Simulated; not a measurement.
**Equilibrium volume per atom of HfO2 (Pnma, No. 62, 12 atoms in the cell; start mp-741; a measured phase of this formula has another space group) at several levels of theory**

No measured value is used here.

```tsv
level (code)	value (Å³/atom)
LDA	9.52
PBE	10.17
PBEsol	9.79
PBE-D3(BJ)	?
PBE-D4	10.01
r²SCAN	9.91
r²SCAN-D4	9.85
r²SCAN+rVV10	?
```

**Question.** What belongs in the gaps?

**Answer.** 
- PBE-D3(BJ), value (Å³/atom): 9.98
- r²SCAN+rVV10, value (Å³/atom): 9.82

Density-functional levels without +SOC have no spin–orbit coupling. LDA, PBE, PBEsol, PBE-D3(BJ), PBE-D4, r²SCAN, r²SCAN-D4, r²SCAN+rVV10: the relaxation could not lower the start's symmetry, so the cell can be a saddle point above a distorted one. The program's density-functional and Hartree–Fock values are scalar-relativistic unless marked +SOC, with PAW data made under PBE.

A start named mp-… is a Materials Project structure, which need not be a measured phase.
